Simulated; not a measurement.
## Band gap of CdO (P6₃mc, No. 186; start mp-13119; another space group than a measured phase of this formula) at several levels of theory

No measured value is used here.

| level (code) | value (eV) |
|---|---|
| LDA | 0.00 |
| PBEsol | 0.00 |
| PBEsol+SOC | 0.02 (on the k-mesh only) |

Computed values are for a static lattice. Levels without +SOC have no spin–orbit coupling; where heavier elements are present it shifts gaps, mostly down, and can invert bands. A gap of zero means that the bands touch or overlap; how far they overlap is not shown.  Gaps are read on the 18×18×10 k-mesh. The 0.02 eV with SOC lies between neighbouring mesh points along Γ–A, so bands that meet between them could close it: it doesn't show that the crystal is an insulator at this level. Values are at the PBEsol cell. The program's density-functional and Hartree–Fock values are scalar-relativistic unless marked +SOC, with PAW data made under PBE.

A start named mp-… is a Materials Project structure, which can be a computed phase never made.

The program is a quantum-chemistry and plane-wave code.
